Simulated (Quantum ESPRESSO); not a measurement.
Output of a Quantum ESPRESSO run (abridged):

```
     Presently no symmetry can be used with electric field
     G-vector sticks info
     --------------------
     sticks:   dense  smooth     PW     G-vecs:    dense   smooth      PW
     Sum        1861    1861    517               248189   248189   37231

     bravais-lattice index     =            0
     lattice parameter (alat)  =       8.8046  a.u.
     unit-cell volume          =    2826.5044 (a.u.)^3
     number of atoms/cell      =            4
     number of atomic types    =            2
     number of electrons       =        32.00
     number of Kohn-Sham states=           20
     kinetic-energy cutoff     =      75.0000  Ry
     charge density cutoff     =     300.0000  Ry
     scf convergence threshold =      1.0E-09
     mixing beta               =       0.3000
     number of iterations used =            8  plain     mixing
     Exchange-correlation= PBE
                           (   1   4   3   4   0   0   0)

     crystal axes: (cart. coord. in units of alat)
               a(1) = (   1.000000   0.000000   0.000000 )
               a(2) = (  -1.000000   1.000000   0.000000 )
               a(3) = (   0.000000   0.000000   4.141177 )

     reciprocal axes: (cart. coord. in units 2 pi/alat)
               b(1) = (  1.000000  1.000000 -0.000000 )
               b(2) = (  0.000000  1.000000  0.000000 )
               b(3) = (  0.000000 -0.000000  0.241477 )

     ./Br.upf
     Pseudo is Norm-conserving + core correction, Zval =  7.0
     Using radial grid of 1098 points,  6 beta functions with:

     ./K.upf
     Pseudo is Norm-conserving + core correction, Zval =  9.0
     Using radial grid of 2222 points,  6 beta functions with:

     atomic species   valence    mass     pseudopotential
     Br                7.00    79.90400     Br( 1.00)
     K                 9.00    39.09830     K ( 1.00)

     No symmetry found

   Cartesian axes

     site n.     atom                  positions (alat units)
         1        Br     tau(   1) = (  -0.5292340   0.5072490   2.4384201  )
         2        Br     tau(   2) = (  -0.0114480  -0.0079610   1.6819596  )
         3        K      tau(   3) = (   0.0111060   0.0052770   2.4488973  )
         4        K      tau(   4) = (  -0.4704240   0.4954350   1.7130764  )

     number of k points=    11  Gaussian smearing, width (Ry)=  0.0037
                       cart. coord. in units 2pi/alat
        k(    1) = (   0.0000000   0.0000000   0.0000000), wk =   0.1000000
        k(    2) = (   0.0000000   0.2500000   0.0000000), wk =   0.2000000
        k(    3) = (   0.0000000  -0.5000000   0.0000000), wk =   0.1000000
   [... 8 lines left out ...]

     Dense  grid:   248189 G-vectors     FFT dimensions: (  50,  72, 216)

     Initial potential from superposition of free atoms

     starting charge      31.9615, renormalised to      32.0000

     negative rho (up, down):  6.311E-05 0.000E+00

     Adding external electric field

     Computed dipole along edir(3) :
        Dipole                0.0031 Ry au,          0.0078 Debye
        Dipole field          0.0000 Ry au,

        Potential amp.       -0.0009 Ry
        Total length         34.6383 bohr

     Self-consistent Calculation

     iteration #  1     ecut=    75.00 Ry     beta= 0.30
     Davidson diagonalization with overlap
     ethr =  1.00E-02,  avg # of iterations =  8.0

     Threshold (ethr) on eigenvalues was too large:
     Diagonalizing with lowered threshold

     Davidson diagonalization with overlap
     ethr =  4.94E-04,  avg # of iterations =  3.7

     negative rho (up, down):  4.218E-05 0.000E+00

     Adding external electric field

     Computed dipole along edir(3) :
        Dipole                0.1010 Ry au,          0.2567 Debye
        Dipole field          0.0004 Ry au,

        Potential amp.       -0.0311 Ry
        Total length         34.6383 bohr

     total energy              =    -183.64013816 Ry
     estimated scf accuracy    <       0.15358508 Ry

     iteration #  2     ecut=    75.00 Ry     beta= 0.30
     Davidson diagonalization with overlap
     ethr =  4.80E-04,  avg # of iterations =  2.0

     negative rho (up, down):  1.774E-05 0.000E+00

     Adding external electric field

     Computed dipole along edir(3) :
        Dipole                0.1513 Ry au,          0.3845 Debye
        Dipole field          0.0007 Ry au,

        Potential amp.       -0.0466 Ry
        Total length         34.6383 bohr

     total energy              =    -183.64130659 Ry
     estimated scf accuracy    <       0.03215886 Ry

     iteration #  3     ecut=    75.00 Ry     beta= 0.30
     Davidson diagonalization with overlap
     ethr =  1.00E-04,  avg # of iterations =  6.3

     negative rho (up, down):  3.593E-07 0.000E+00

     Adding external electric field

     Computed dipole along edir(3) :
        Dipole                0.1380 Ry au,          0.3508 Debye
        Dipole field          0.0006 Ry au,

        Potential amp.       -0.0425 Ry
        Total length         34.6383 bohr

     total energy              =    -183.64754509 Ry
     estimated scf accuracy    <       0.00420265 Ry

   [... 6 blocks of this kind left out ...]

     iteration # 10     ecut=    75.00 Ry     beta= 0.30
     Davidson diagonalization with overlap
     ethr =  3.21E-10,  avg # of iterations =  2.0

     Adding external electric field

     Computed dipole along edir(3) :
        Dipole                0.1595 Ry au,          0.4053 Debye
        Dipole field          0.0007 Ry au,

        Potential amp.       -0.0491 Ry
        Total length         34.6383 bohr

     total energy              =    -183.64846077 Ry
     estimated scf accuracy    <          5.9E-09 Ry

     iteration # 11     ecut=    75.00 Ry     beta= 0.30
     Davidson diagonalization with overlap
     ethr =  1.84E-11,  avg # of iterations =  3.6

     Adding external electric field

     Computed dipole along edir(3) :
        Dipole                0.1594 Ry au,          0.4052 Debye
        Dipole field          0.0007 Ry au,

        Potential amp.       -0.0491 Ry
        Total length         34.6383 bohr

     End of self-consistent calculation

          k = 0.0000 0.0000 0.0000 ( 30941 PWs)   bands (ev):

   -31.7664 -31.3883 -15.8299 -15.4833 -15.2595 -15.2335 -15.2107 -14.9050
   -14.8573 -14.8275  -4.0907  -3.7430  -3.7413  -3.5677  -3.3601  -3.3559
     0.7881   1.6544   2.3454   2.6806

          k = 0.0000 0.2500 0.0000 ( 30960 PWs)   bands (ev):

   -31.7654 -31.3873 -15.9592 -15.5961 -15.2774 -15.2306 -15.0718 -14.8904
   -14.8532 -14.6730  -4.1971  -4.0820  -3.8172  -3.7313  -3.5337  -3.4368
     1.4402   2.1394   2.8084   3.2635

   [... 9 blocks of this kind left out ...]

     the Fermi energy is    -0.4444 ev

!    total energy              =    -183.64846077 Ry
     estimated scf accuracy    <          5.5E-10 Ry
     smearing contrib. (-TS)   =      -0.00000000 Ry
     internal energy E=F+TS    =    -183.64846077 Ry

     The total energy is F=E-TS. E is the sum of the following terms:
     one-electron contribution =    -522.33619563 Ry
     hartree contribution      =     265.12116143 Ry
     xc contribution           =     -46.45856850 Ry
     ewald contribution        =     120.02502897 Ry
     electric field correction =       0.00011296 Ry

     convergence has been achieved in  11 iterations

     Forces acting on atoms (cartesian axes, Ry/au):

     atom    1 type  1   force =     0.00961301   -0.00080409    0.00279360
     atom    2 type  1   force =     0.00896824    0.00121578    0.00535786
     atom    3 type  2   force =    -0.00896429    0.00025488   -0.00782268
     atom    4 type  2   force =    -0.00961695   -0.00066657   -0.00032878

     Total force =     0.021122     Total SCF correction =     0.000087

   JOB DONE.
```

What input produced this log?

Other spellings and defaults could give the same log, and not every line can be read from it. The input that was run (DFT, PBE, plane waves, PseudoDojo standard norm-conserving (PBE) pseudopotentials):

```fortran
&CONTROL
  calculation = 'scf'
  prefix = 'scf'
  outdir = './work'
  pseudo_dir = './'
  tprnfor = .true.
  tefield = .true.
  dipfield = .true.
/
&SYSTEM
  ibrav = 0
  nat = 4
  ntyp = 2
  ecutwfc = 75
  occupations = 'smearing'
  smearing = 'gaussian'
  degauss = 0.0036749
  edir = 3
  emaxpos = 0.969
  eopreg = 0.05
  eamp = 0.0
/
&ELECTRONS
  conv_thr = 1.0d-9
  mixing_beta = 0.3
/
ATOMIC_SPECIES
Br    79.9040  Br.upf
K     39.0983  K.upf
ATOMIC_POSITIONS {crystal}
Br   -0.0219850000    0.5072490000    0.5888230000
Br   -0.0194090000   -0.0079610000    0.4061550000
K     0.0163830000    0.0052770000    0.5913530000
K     0.0250110000    0.4954350000    0.4136690000
K_POINTS {automatic}
5 4 1  0 0 0
CELL_PARAMETERS {angstrom}
   4.6591830000     0.0000000000     0.0000000000
  -4.6591830000     4.6591830000     0.0000000000
   0.0000000000     0.0000000000    19.2945000000
```

The starting cell comes from a database of computed structures (which also holds hypothetical and non-ambient phases and stackings), without a prior relaxation at this level. The slab is cut from that crystal, and its faces are unrelaxed. Its atoms were displaced at random. Spin polarisation is off, which suits closed-shell KBr; a gap of a slab can lie between surface states.
